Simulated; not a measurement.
Take KCl in the rock salt structure (space group Fm-3m, No. 225; a = 6.243 Å) as the base. Axes: x, y, z lie along the cube axes.

Calculations: PBEsol, PAW, 420 eV (no spin-orbit coupling).

One thing is altered: uniaxial strain ε_zz = +1.00 %, all other strain components held at zero; the atoms relax in the strained cell.

**Question.** Predict the stress tensor and what it implies for the stiffness.

**Answer.** Stress of the strained cell less that of the base (GPa, compression positive):
```
  -0.06    0.00    0.00
   0.00   -0.06    0.00
   0.00    0.00   -0.40
```

Then −Δσ_ii/ε with ε = 0.0100 gives relaxed-ion elastic constants: C33 ≈ 40 GPa.

No phonon test of stability was made.
